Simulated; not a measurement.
Consider this model of amorphous hafnia (Hf27O54).

```yaml
crystal:
  lattice:
    - [10.43517, 0.00000, 0.00000]
    - [0.00000, 10.43517, 0.00000]
    - [0.00000, 0.00000, 10.43517]
  atoms:
    - { symbol: Hf, position: [0.31701, 0.67724, 0.30614] }
    - { symbol: Hf, position: [0.18482, 0.38060, 0.17458] }
    - { symbol: Hf, position: [0.19823, 0.90259, 0.82189] }
    - { symbol: Hf, position: [0.93029, 0.76356, 0.34171] }
    - { symbol: Hf, position: [0.15525, 0.24991, 0.64645] }
    - { symbol: Hf, position: [0.55396, 0.36045, 0.10989] }
    - { symbol: Hf, position: [0.49179, 0.93058, 0.39772] }
    - { symbol: Hf, position: [0.87924, 0.47381, 0.56256] }
    - { symbol: Hf, position: [0.99972, 0.20731, 0.37018] }
    - { symbol: Hf, position: [0.31969, 0.21927, 0.94449] }
    - { symbol: Hf, position: [0.83682, 0.45205, 0.19157] }
    - { symbol: Hf, position: [0.59408, 0.03038, 0.93384] }
    - { symbol: Hf, position: [0.86149, 0.87229, 0.91883] }
    - { symbol: Hf, position: [0.01438, 0.47110, 0.85466] }
    - { symbol: Hf, position: [0.05952, 0.69880, 0.07400] }
    - { symbol: Hf, position: [0.75719, 0.04566, 0.21441] }
    - { symbol: Hf, position: [0.10695, 0.07184, 0.11523] }
    - { symbol: Hf, position: [0.44038, 0.08625, 0.66202] }
    - { symbol: Hf, position: [0.62775, 0.34765, 0.71527] }
    - { symbol: Hf, position: [0.55331, 0.78010, 0.74486] }
    - { symbol: Hf, position: [0.18982, 0.94601, 0.50507] }
    - { symbol: Hf, position: [0.73012, 0.57234, 0.91253] }
    - { symbol: Hf, position: [0.41627, 0.42625, 0.47334] }
    - { symbol: Hf, position: [0.58176, 0.73899, 0.12691] }
    - { symbol: Hf, position: [0.34458, 0.60239, 0.94098] }
    - { symbol: Hf, position: [0.66811, 0.26228, 0.40907] }
    - { symbol: Hf, position: [0.22720, 0.60027, 0.65008] }
    - { symbol: O, position: [0.82028, 0.13915, 0.38906] }
    - { symbol: O, position: [0.53884, 0.48159, 0.60972] }
    - { symbol: O, position: [0.69529, 0.90595, 0.81722] }
    - { symbol: O, position: [0.90934, 0.63133, 0.19430] }
    - { symbol: O, position: [0.22077, 0.50325, 0.82271] }
    - { symbol: O, position: [0.75030, 0.74456, 0.02288] }
    - { symbol: O, position: [0.77660, 0.02978, 0.01334] }
    - { symbol: O, position: [0.36450, 0.05708, 0.48363] }
    - { symbol: O, position: [0.04913, 0.29310, 0.79028] }
    - { symbol: O, position: [0.59089, 0.16120, 0.77780] }
    - { symbol: O, position: [0.30419, 0.86601, 0.36432] }
    - { symbol: O, position: [0.12905, 0.51598, 0.04535] }
    - { symbol: O, position: [0.23738, 0.04407, 0.68885] }
    - { symbol: O, position: [0.35852, 0.39326, 0.04547] }
    - { symbol: O, position: [0.44463, 0.95015, 0.82076] }
    - { symbol: O, position: [0.49217, 0.18248, 0.02555] }
    - { symbol: O, position: [0.88559, 0.64875, 0.47801] }
    - { symbol: O, position: [0.51774, 0.75265, 0.31609] }
    - { symbol: O, position: [0.17675, 0.17499, 0.26343] }
    - { symbol: O, position: [0.94937, 0.67468, 0.90815] }
    - { symbol: O, position: [0.53638, 0.90351, 0.58328] }
    - { symbol: O, position: [0.21765, 0.75083, 0.95287] }
    - { symbol: O, position: [0.25809, 0.39959, 0.57761] }
    - { symbol: O, position: [0.33801, 0.24103, 0.75968] }
    - { symbol: O, position: [0.87231, 0.44700, 0.99788] }
    - { symbol: O, position: [0.71335, 0.27155, 0.17828] }
    - { symbol: O, position: [0.18484, 0.79977, 0.64013] }
    - { symbol: O, position: [0.01033, 0.89006, 0.07703] }
    - { symbol: O, position: [0.75701, 0.30504, 0.58216] }
    - { symbol: O, position: [0.53301, 0.68219, 0.93620] }
    - { symbol: O, position: [0.51688, 0.36277, 0.31130] }
    - { symbol: O, position: [0.65517, 0.53143, 0.12789] }
    - { symbol: O, position: [0.01368, 0.34323, 0.51394] }
    - { symbol: O, position: [0.55895, 0.92697, 0.10046] }
    - { symbol: O, position: [0.09760, 0.12084, 0.51259] }
    - { symbol: O, position: [0.51511, 0.24700, 0.55032] }
    - { symbol: O, position: [0.59368, 0.07941, 0.32824] }
    - { symbol: O, position: [0.03630, 0.90857, 0.40165] }
    - { symbol: O, position: [0.14442, 0.24628, 0.02989] }
    - { symbol: O, position: [0.24315, 0.03508, 0.96948] }
    - { symbol: O, position: [0.13114, 0.70710, 0.25870] }
    - { symbol: O, position: [0.00762, 0.37146, 0.24970] }
    - { symbol: O, position: [0.69843, 0.66546, 0.74573] }
    - { symbol: O, position: [0.78180, 0.42567, 0.37939] }
    - { symbol: O, position: [0.03661, 0.54973, 0.67007] }
    - { symbol: O, position: [0.34623, 0.61759, 0.49204] }
    - { symbol: O, position: [0.28825, 0.47209, 0.30612] }
    - { symbol: O, position: [0.37765, 0.67947, 0.75665] }
    - { symbol: O, position: [0.77888, 0.86890, 0.27938] }
    - { symbol: O, position: [0.01636, 0.93514, 0.82054] }
    - { symbol: O, position: [0.94116, 0.11761, 0.18855] }
    - { symbol: O, position: [0.81795, 0.45512, 0.75818] }
    - { symbol: O, position: [0.59934, 0.41664, 0.90686] }
    - { symbol: O, position: [0.39174, 0.65498, 0.12801] }
```

Methods: PBE, scalar-relativistic without spin-orbit coupling; r2SCAN, scalar-relativistic without spin-orbit coupling; HSE06, scalar-relativistic without spin-orbit coupling. Neutral PBE cell, relaxed at the zone centre alone; sampling for pressure and energy: a 2×2×2 Γ-centred mesh; Fermi-Dirac width 0.02 eV; no spin polarisation. Exact exchange is cut at the faces of this 10 Å cell, which leaves hybrid gaps a finite-size error.

Preparation: random packing, a CHGNet melt and quench, and a DFT relaxation. O atoms were pushed apart during the dynamics, to hinder bonds among them. The hot cell started wider than the set density and was brought back towards it in steps. It is the lowest in DFT energy of 4 quenches. It is a model cell: composition and starting density were chosen by hand, and all elements were melted together. No dispersion term was used. The quench was far faster than any real one, so the model tends to hold more defects than a real film. A cell of this size samples the disorder only roughly. The volume was free in the relaxation, at fixed shape.

**Question.** Give the pressure, the energy against reference phases and the spacing of the highest filled and lowest empty levels.

**Answer.** 
| Quantity | Result |
|---|---|
| Pressure on a 2×2×2 Γ-centred mesh | -0.02 GPa |
| Largest force and stress component on that mesh (the relaxation ran on the zone centre alone) | 0.05 eV/Å and 2.1 GPa |
| Energy relative to HfO2 (P2_1/c) (lowest mix at this level among the phases computed, not always the ambient ones) | 0.208 eV/atom |
| Gap between localised states on a 2×2×2 Γ-centred mesh (PBE) | 3.62 eV |
| Gap between localised states at the zone centre (PBE) | 3.66 eV |
| Gap between localised states at the zone centre (r2SCAN) | 4.10 eV |
| Gap between localised states at the zone centre (HSE06) | 5.17 eV |
| Distance between the nearest levels spread over more than a fifth of the atoms or a third of the atoms of their main element (six at least) (PBE, zone centre) | 4.27 eV |

**Question.** At PBE and the zone centre, how localised are the states just below and above the Fermi level (participation number: the atoms over which a state spreads)?

**Answer.** The highest filled state is spread over 10.7 atoms' worth, largest on O33, with weights by element (charge in smoothed Voronoi cells) O 0.95, Hf 0.05. The lowest empty state is spread over 8.2 atoms' worth, largest on Hf17, with weights by element (charge in smoothed Voronoi cells) Hf 0.54, O 0.46.

At PBE the levels at both edges of the gap are localised (band-tail or defect states), and the nearest spread-out levels lie 4.3 eV apart at the zone centre.

Neighbours within Hf-Hf 3.34 Å, Hf-O 2.76 Å, O-O 1.58 Å count as bonded. Two cations that share two anions don't count as bonded, nor two that share one unless they lie closer than Hf-Hf 3.25 Å.
